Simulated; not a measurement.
System: CdI2 (P6₃mc, No. 186, 6 atoms in the cell; start mp-28248; another space group than a measured phase of this formula). Method: PBE (plane waves, PAW).

Numerical settings: plane-wave cutoff 500 eV, 12×12×4 k mesh (along the axes of the cell as run), Fermi–Dirac smearing 0.05 eV, scalar-relativistic PAW data made under PBE.

Cell (relaxed at this level):

```
CELL_PARAMETERS angstrom
      4.32965     0.00000     0.00000
     -2.16482     3.74958     0.00000
      0.00000     0.00000    15.49698
ATOMIC_POSITIONS crystal
  Cd 0.33333 0.66667 0.50000
  Cd 0.66667 0.33333 0.00000
  I  0.00000 0.00000 0.61089
  I  0.00000 0.00000 0.11089
  I  0.66667 0.33333 0.38912
  I  0.33333 0.66667 0.88912
```

Problem. What does this level give for the band gap?

Solution. 
- band gap: 2.40 eV (on the SCF k mesh)

Note: the relaxation could not lower the start's symmetry, so the cell can be a saddle point above a distorted one; the cell has widely spaced layers and the level no dispersion term, so their spacing and the moduli can rest on weak binding.

Spin–orbit coupling is not included; with these elements it can move the gap by several tenths of an eV or more.

Computed values are for the static lattice.

A start named mp-… is a Materials Project structure, which need not be a measured phase.

The program is a quantum-chemistry and plane-wave code.
